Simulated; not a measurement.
# A computed series for Zr: response to strain

Take Zr in the hcp (Mg type) structure (space group P6_3/mmc, No. 194; relaxed with 0.1 eV smearing) as the base.

```
CELL_PARAMETERS angstrom
      3.14377     0.00000     0.00000
     -1.57189     2.72259     0.00000
      0.00000     0.00000     5.09284
ATOMIC_POSITIONS crystal
  Zr 0.66667 0.33333 0.75000
  Zr 0.33333 0.66667 0.25000
```

Cartesian axes are those of the cell as printed.

Strains are applied to the cell and any free atomic positions relax.

The values are results of DFT with LDA, PAW potentials and a 420 eV plane-wave cutoff, no SOC, not measurements.

Candidates:
(a) uniaxial strain ε_xx = +1.50 %
(b) uniaxial strain ε_xx = +3.00 %
(c) uniaxial strain ε_xx = +0.50 %

Notes on the quantities. energy relative to the base: free energy F.

### Question
Order them by energy relative to the base, highest first.

### Answer
(b) uniaxial strain ε_xx = +3.00 % (+7.8 meV/atom), (a) uniaxial strain ε_xx = +1.50 % (+2.0 meV/atom), (c) uniaxial strain ε_xx = +0.50 % (+0.2 meV/atom)

Whether these cells are dynamically stable was not tested. The final runs are not spin-polarised.
